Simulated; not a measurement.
## Alloy series in BP

Base system: BP in the zinc blende structure (space group F-43m, No. 216).

```
BP
1.0
    0.00000     2.27424     2.27424
    2.27424     0.00000     2.27424
    2.27424     2.27424     0.00000
P B
1 1
Cartesian
  3.41135   3.41135   3.41135
  0.00000   0.00000   0.00000
```

The other end (x = 1) is AlP in the zinc blende structure (space group F-43m, No. 216): 20.89 Å³/atom, gap 1.63 eV.

Al replaces a fraction x of B; each row is one arrangement (x, atoms in the cell, starting space group or random), fully relaxed.

Level of theory: PBE (PAW; 420 eV plane waves; no SOC).

```tsv
Al fraction x	volume per atom (Å³/atom)
0	11.763
0.25 (I-42m, 8 atoms)	13.823
0.25 (P-43m, 8 atoms)	13.956
0.333 (P3m1, 6 atoms)	14.559
0.5 (R3m, 4 atoms)	?
0.75 (Pmm2, 8 atoms)	18.369
0.75 (I-42m, 8 atoms)	18.275
1	20.885
```

Task: Fit V(x) = (1 − x) V(0) + x V(1) − b x(1 − x) with the ends held (b = 0 is Vegard's rule) to the rows shown and predict the withheld row.

Result: Least squares on the printed values gives b = 1.14 Å³/atom (largest residual 0.127 Å³/atom); this predicts 16.038 Å³/atom, against 16.324 Å³/atom from the straight line alone, and the run gives 16.192 Å³/atom, 0.154 higher.

Each cell is one ordered arrangement of few atoms, which overstates ordering effects compared with a random alloy. Stability against distortions was not tested.
